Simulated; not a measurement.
Pressure series in Co2P

The parent structure is Co2P (space group Pnma, No. 62; a = 5.415 Å, b = 3.470 Å, c = 6.527 Å; non-magnetic).

Cell and atoms are relaxed at each pressure.

Method: PBEsol (PAW; 420 eV plane waves; no SOC).

Notes on the quantities. enthalpy: H = E + PV relative to the base's energy.

```json
[
 {"change": "base", "enthalpy": "–", "density": "8.06 g/cm³", "shortest interatomic distance": "2.125 Å"},
 {"change": "pressure −2 GPa", "enthalpy": "-0.13 eV/atom", "density": "8.00 g/cm³", "shortest interatomic distance": "2.129 Å"},
 {"change": "pressure −1 GPa", "enthalpy": "-0.06 eV/atom", "density": "___", "shortest interatomic distance": "2.127 Å"},
 {"change": "pressure 0.3 GPa", "enthalpy": "+0.02 eV/atom", "density": "8.07 g/cm³", "shortest interatomic distance": "2.124 Å"},
 {"change": "pressure 0.7 GPa", "enthalpy": "+0.04 eV/atom", "density": "___", "shortest interatomic distance": "2.124 Å"},
 {"change": "pressure 1.5 GPa", "enthalpy": "+0.10 eV/atom", "density": "8.11 g/cm³", "shortest interatomic distance": "2.122 Å"},
 {"change": "pressure 3 GPa", "enthalpy": "+0.19 eV/atom", "density": "8.16 g/cm³", "shortest interatomic distance": "2.119 Å"},
 {"change": "pressure 5 GPa", "enthalpy": "+0.32 eV/atom", "density": "8.22 g/cm³", "shortest interatomic distance": "___"},
 {"change": "pressure 7.5 GPa", "enthalpy": "+0.47 eV/atom", "density": "8.29 g/cm³", "shortest interatomic distance": "___"},
 {"change": "pressure 10 GPa", "enthalpy": "+0.63 eV/atom", "density": "8.36 g/cm³", "shortest interatomic distance": "2.107 Å"}
]
```

Task: Fill in the withheld entries from the trend.

Result: 
- pressure −1 GPa, density: 8.03 g/cm³
- pressure 0.7 GPa, density: 8.08 g/cm³
- pressure 5 GPa, shortest interatomic distance: 2.115 Å
- pressure 7.5 GPa, shortest interatomic distance: 2.111 Å

Load acts through the strain it causes; cell and atoms are relaxed under it. Stability against distortions was not tested. No other phases were tried under pressure. Seeded moments were not kept for the base. All final runs are without spin polarisation.
